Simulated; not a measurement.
## ZnGeP2: response to strain

Consider ZnGeP2 in the chalcopyrite structure (space group I-42d, No. 122).

```
ZnGeP2
1.0
   -2.74995     2.74995     5.42237
    2.74995    -2.74995     5.42237
    2.74995     2.74995    -5.42237
Zn Ge P
2 2 4
Cartesian
  0.00000   0.00000   0.00000
  0.00000   2.74995   2.71118
  0.00000   0.00000   5.42237
  2.74995   0.00000   2.71118
  1.35638   1.37497   6.77796
  1.37497  -1.35638   4.06678
  1.39356   1.37497   1.35559
  1.37497   4.10633  -1.35559
```

Cartesian axes are those of the cell as printed.

Strains are applied to the cell and any free atomic positions relax.

Calculations: PBE/PAW, no SOC.

Notes on the quantities. pressure: mean of the normal stresses, compression positive; energy relative to the base: free energy F.

```csv
case,pressure,volume per atom,energy relative to the base
base,0.0 kbar,20.50 Å³,0 meV/atom
uniaxial strain ε_xx = −3.00 %,24.1 kbar,19.89 Å³,+7.1 meV/atom
uniaxial strain ε_xx = −2.25 %,17.7 kbar,20.04 Å³,+4.0 meV/atom
uniaxial strain ε_xx = −1.50 %,11.6 kbar,20.20 Å³,+1.8 meV/atom
```

Whether these cells are dynamically stable was not tested.
